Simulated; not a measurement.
The parent structure is Mg2Ge in the anti-fluorite structure (space group Fm-3m, No. 225; a = 6.3644 Å). Axes: x, y, z lie along the cube axes.

The values are results of PBEsol (PAW; 420 eV plane waves; without spin-orbit coupling), not measurements.

It is then changed as follows: the cell is scaled by 1.0150 in all directions; the atoms relax in the strained cell.

**Question.** Predict the stress tensor and what it implies for the stiffness.

**Answer.** Stress of the strained cell less that of the base (GPa, compression positive):
```
  -2.14    0.00    0.00
   0.00   -2.14    0.00
   0.00    0.00   -2.14
```

Then B = −ΔP/(ΔV/V₀) with ΔV/V₀ = 0.0457 gives secant stiffness values (nonlinear terms included at this strain): B ≈ 47 GPa.

As a check, the harmonic strain energy −½ V₀ Δσ:ε is 6.4 meV/atom; the computed energy rise is 6.8 meV/atom.

Whether these cells are dynamically stable was not tested.
